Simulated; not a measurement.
Pair distribution function (B-N) of BN (wurtzite; a metastable form), cell B96N96, begun in the crystal structure, held near 2 GPa [in the run: it stayed crystalline; mean temperature 304 K (target 300 K); density 3.45 g/cm³; under uneven stress (diagonal components 0.8 GPa apart); Γ point only, which a denser mesh shifts by 0.0 GPa in pressure and 0.01 eV/Å in forces], from MD at 304 K. Method: PBE (plane waves, PAW). Volume per atom 5.97 Å³, mean pressure 2.0 GPa.

(r (Å), g(r)): (0.90, 0.00); (0.94, 0.00); (0.98, 0.00); (1.02, 0.00); (1.06, 0.00); (1.10, 0.00); (1.14, 0.00); (1.18, 0.00); (1.22, 0.00); (1.26, 0.00); (1.30, 0.00); (1.34, 0.00); (1.38, 0.00); (1.42, 0.00); (1.46, 0.20); (1.50, 3.08); (1.54, 12.2); (1.58, 15.0); (1.62, 6.65); (1.66, 1.31); (1.70, 0.12); (1.74, 0.00); (1.78, 0.00); (1.82, 0.00); (1.86, 0.00); (1.90, 0.00); (1.94, 0.00); (1.98, 0.00); (2.02, 0.00); (2.06, 0.00); (2.10, 0.00); (2.14, 0.00); (2.18, 0.00); (2.22, 0.00); (2.26, 0.00); (2.30, 0.00); (2.34, 0.00); (2.38, 0.00); (2.42, 0.00); (2.46, 0.00); (2.50, 0.02); (2.54, 0.10); (2.58, 0.47); (2.62, 1.07); (2.66, 1.10); (2.70, 0.52); (2.74, 0.12); (2.78, 0.01); (2.82, 0.01); (2.86, 0.09); (2.90, 0.81); (2.94, 3.38); (2.98, 7.08); (3.02, 7.45); (3.06, 3.80); (3.10, 0.97); (3.14, 0.12); (3.18, 0.01); (3.22, 0.00); (3.26, 0.00); (3.30, 0.00); (3.34, 0.00); (3.38, 0.00); (3.42, 0.00); (3.46, 0.00); (3.50, 0.00); (3.54, 0.06); (3.58, 0.49); (3.62, 1.82); (3.66, 3.40); (3.70, 3.09); (3.74, 1.34); (3.78, 0.33); (3.82, 0.18); (3.86, 0.89); (3.90, 2.63); (3.94, 4.15); (3.98, 3.58); (4.02, 1.73); (4.06, 0.48); (4.10, 0.07); (4.14, 0.01); (4.18, 0.00); (4.22, 0.00); (4.26, 0.00); (4.30, 0.00); (4.34, 0.00); (4.38, 0.00)

State where the first shell ends and the number of neighbours in it.

g is nil from 1.8 to 2.4 Å, so any cut there serves; 4.0 N round each B and 4.0 B round each N in the shell, from n = 4πρ∫r²g(r)dr, where ρ is the number density of the neighbouring species alone (half that of all atoms).
